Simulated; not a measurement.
**Report: diamond-structure Ge (Fd-3m), uniaxial stress along [111]**

Cell and atoms are relaxed with PBEsol to each stress (compression positive); bands and masses by r2SCAN with spin-orbit coupling, rigid bands (plane waves, PAW). Strains are changes of length against the unloaded cell.

Space group Fd-3m, origin choice 1 (No. 227); a = b = c = 5.6762 Å, α = β = γ = 90.00°

```csv
atom,site,symmetry,x,y,z
Ge,8b,-43m,0.5000,0.5000,0.5000
```
(The calculation used a cell of 2 atoms; values per cell refer to that cell.)

| stress (GPa) | strain [111] (%) | strain [1−10] (%) | gap (eV) | mean mₑ* |
|---|---|---|---|---|
| -7.00 | 6.25 | -0.86 | closed | - |
| -4.20 | 3.40 | -0.51 | closed | - |
| 0 | 0 | 0 | 0.258 | - |
| 4.20 | -3.31 | 0.70 | closed | - |

[111] is the direction of the load; [11−2] strains as [1−10]. Masses are conductivity masses at 300 K in electron masses, harmonic means over x, y and z. Closed means a gap under a few hundredths of an eV.

From the two loads next to zero, find the Young modulus and the ratio of transverse to axial strain.

Between -4.20 and 4.20 GPa the strain along [111] changes by -6.71 % and that along [1−10] by 1.21 %. The modulus is 8.40/0.0671 = 125 GPa and the ratio of the strains 0.18 (PBEsol, atoms relaxed).

Is the response still linear at the largest tension?

The modulus predicts 5.59 % at -7.00 GPa; the table has 6.25 %, so the crystal is softer there.

Masses are those of dilute carriers in rigid bands with one relaxation time, without polarons. Third decimals of gaps are kept for the arithmetic. Every relaxation keeps the diamond-structure phase (space group R-3m under this load), so a transition, a distortion that breaks the symmetry or fracture can't show.
